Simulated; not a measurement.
# Pressure series in VBiO4

Consider VBiO$_{4}$ (space group I4_1/a, No. 88; a = 5.1660 Å, c = 11.7795 Å).

Cell and atoms are relaxed at each pressure.

Levels (PAW, earlier PAW set): PBE (420 eV, no spin-orbit coupling); r2SCAN (500 eV, no spin-orbit coupling).

The base cell above is that of PBE; each level relaxes its own structures.

```
case              c/a ratio, PBE  c/a ratio, r2SCAN
----------------  --------------  -----------------
pressure −2 GPa            2.289              2.276
pressure −1 GPa            2.284              2.272
pressure 1.8 GPa           2.274              2.265
pressure 4.2 GPa           2.267              2.259
pressure 9 GPa             2.256              2.249
pressure 18 GPa            2.239              2.233
pressure 30 GPa            2.215              2.209
pressure 45 GPa            2.178              2.176
pressure 60 GPa            2.134              2.137
```

The two levels differ by at most about 0.013. They put the cases in the same order.

Load acts through the strain it causes; cell and atoms are relaxed under it. Whether these cells are dynamically stable was not tested. Competing high-pressure phases were not computed. Starting moments died away, wholly or in part, for the base; another magnetic solution may exist. All final runs are without spin polarisation.
